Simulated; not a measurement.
Band offset of BP/GaN (001) on SiC by the potential line-up, from a (001) superlattice of 6 double layers of BP and 6 of GaN (both in the zinc blende type), in-plane lattice that of SiC; the first cation plane of GaN is replaced by that of BP, so both interfaces are alike; the cell holds B7P6N6Ga5 (GaN held in this type, which need not be the stable form). Offsets are the edge of GaN less that of BP.

Levels used, each named beside its values: PBE (plane waves to 420 eV, PAW); HSE06 (plane waves to 420 eV, PAW). Geometries and values that name no level are of the first. No spin–orbit coupling; PBE gaps are too small against experiment. Its k-point mesh 8×8×1, Fermi–Dirac width 0.01 eV. HSE06 ran on meshes of its own (6×6×4); its edges and gaps are taken over the mesh and over extra points off it, mostly where PBE has its edges.

```tsv
quantity (eV)	BP	GaN
valence edge over the bulk's mean potential (HSE06)	7.801	3.790
conduction edge over the same (HSE06)	9.259	6.681
```

In the superlattice the mean electrostatic potential energy in GaN lies +1.941 eV against that in BP (PBE).

Task: Work out the offsets and the type of alignment.

Result: Valence: 3.790 − (7.801) + (+1.941) = -2.07 eV. Conduction: 6.681 − (9.259) + (+1.941) = -0.64 eV. The junction is type II (staggered).
